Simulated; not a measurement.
rock salt KCl, (110) cell, strained to SnTe (held in plane at the lattice of SnTe): strain +0.47 and +0.47 % in plane, -0.33 % along the normal after relaxing.

```yaml
crystal:
  lattice:
    - [4.53255, 0.00000, 0.00000]
    - [0.00000, 6.41000, 0.00000]
    - [0.00000, 0.00000, 4.49649]
  atoms:
    - { symbol: K, position: [0.00000, 0.00000, 0.00000] }
    - { symbol: Cl, position: [0.00000, 0.50000, 0.00000] }
    - { symbol: K, position: [0.50000, 0.50000, 0.50000] }
    - { symbol: Cl, position: [0.50000, 0.00000, 0.50000] }
```

Values marked by level come from PBE (plane waves to 420 eV, PAW); r2SCAN (plane waves to 500 eV, PAW); PBE with spin-orbit coupling (plane waves to 420 eV, PAW); HSE06 (plane waves to 420 eV, PAW). Geometries and values that name no level are of the first. Values not marked SOC have no spin–orbit coupling; PBE gaps are too small against experiment. Its k-point mesh 7×5×7, Fermi–Dirac width 0.01 eV. HSE06 ran on meshes of its own (5×3×5); its edges and gaps are taken over the mesh and over extra points off it, mostly where PBE has its edges.

All levels ran on one geometry.

| level | mesh | gap (eV) | valence edge over the mean potential (eV) | conduction edge (eV) |
|---|---|---|---|---|
| PBE | 7×5×7 | 5.02 | -1.72 | 3.30 |
| r2SCAN | 7×5×7 | 5.65 | -2.14 | 3.51 |
| HSE06 | 5×3×5 | 6.32 | -2.71 | 3.61 |
| PBE+SOC | 7×5×7 | 4.98 | -1.69 | 3.30 |
